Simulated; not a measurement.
**AlN: energy against strain**

AlN (wurtzite, P6_3mc, 10.645 Å³/atom and stress up to 0.01 GPa in the relaxed cell, c along z) under a strain ε along c (axis z), the other axes held. PBE in a plane-wave DFT program (PAW, default set), 420 eV, 12×12×7 Γ-centred mesh, Fermi-Dirac smearing 0.05 eV; ions are relaxed, or left where forces stay under 0.02 eV/Å, within the symmetry of each cell.

Here s stands for strain and y for E less E0.

| strain (%) | E less E0 (meV/atom) |
|---|---|
| -1.20 | 1.69 |
| -0.60 | 0.41 |
| 0.00 | 0.00 |
| 0.60 | 0.41 |
| 1.20 | 1.67 |
| 3.00 | ? |

Fit y of the 5 rows that show it with a parabola. Least squares gives y = -0.007 - 0.0067·s + 1.1706·s². Residuals (row less fit): 0.003, -0.008, 0.007, 0.000, -0.001; standard error 0.008 (degrees of freedom: 2). Twice the quadratic coefficient over the volume, 2 × 1.1706 meV × 10⁴ × 0.1602 / 10.645 Å³, is the elastic constant C33 = 352 ± 2 GPa (± standard error of the fit, which holds the terms cut off).

Problem. Estimate the missing y (s = 3.00); what did the run itself give?

Solution. y = -0.007 - 0.0067 × 3.0 + 1.1706 × 3.0² = 10.508 meV/atom. The calculation gives 10.44 meV/atom, 0.068 meV/atom below the prediction (0.7 % of the range of y in the table). The row lies outside the fitted rows, so this is an extrapolation. From the scatter of the fitted rows alone, a prediction at this place has a standard error of 0.052 meV/atom, so the miss is 1.3 times that.

A polynomial of degree 3 through the 10 other runs of the series gives 10.50 there, so a cubic term alone doesn't account for the miss; terms of higher order may. Rows are the converged runs of the series near zero and its far end; series whose fitted rows scatter by over a few per cent of the range, as at a crossing or softening among them, aren't shown in this form, nor equations of state whose B0' disagrees with the runs' pressures. Most that stay on the fit to the last digits aren't either.
